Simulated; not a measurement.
Start of a relaxation of PtTe2 on PtTe2 (PtTe2 octahedral (1T); facing Te atop Te, which symmetry holds and which is mostly a maximum against sliding):

```xyz
6
Lattice="3.9735 0.0000 0.0000 -1.9867 3.4411 0.0000 0.0000 0.0000 26.6600" Properties=species:S:1:pos:R:3 pbc="T T T"
Te     1.9867     1.1470     9.0000
Pt     0.0000     0.0000    10.3900
Te     0.0000     2.2941    11.7800
Te     0.0000     2.2941    14.8800
Pt     0.0000     0.0000    16.2700
Te     1.9867     1.1470    17.6600
```

Level of theory: PBE (plane waves to 420 eV, PAW). Scalar-relativistic, without spin–orbit coupling. Its k-point mesh 12×12×1, Fermi–Dirac width 0.05 eV. A dipole correction is on.

Without a dispersion term the force test is met over a range of spacings. Held fixed: the whole cell; free forces relaxed under 0.012 eV/Å.

**Question.** What does it relax into, and how much energy is released?

**Answer.** The energy falls by 0.390 eV, and the end has space group P-6m2, which the start had and the run cannot lower; the largest move of an atom within the cell is 1.005 Å (Te6).

```xyz
6
Lattice="3.9735 0.0000 0.0000 -1.9867 3.4411 0.0000 0.0000 0.0000 26.6600" Properties=species:S:1:pos:R:3 pbc="T T T"
Te     1.9867     1.1470     7.9946
Pt     0.0000     0.0000     9.4111
Te     0.0000     2.2941    10.8276
Te     0.0000     2.2941    15.8324
Pt     0.0000     0.0000    17.2489
Te     1.9867     1.1470    18.6654
```
